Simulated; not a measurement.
Take ZrSiO₄ (space group I4_1/amd, No. 141; a = 6.623 Å, c = 5.989 Å) as the base.

The values are results of Kohn–Sham DFT with the r2SCAN functional, run with PAW and 500 eV plane waves, without spin-orbit coupling, earlier PAW set, not measurements.

Before the change:

The volume per atom is 10.95 Å³.

Perturbation: a hydrostatic pressure of 4.2 GPa.

### Question
Estimate the effect on the volume per atom.

### Answer
The volume per atom falls by 0.20 Å³ to 10.75 Å³.

Load acts through the strain it causes; cell and atoms are relaxed under it. Whether these cells are dynamically stable was not tested.
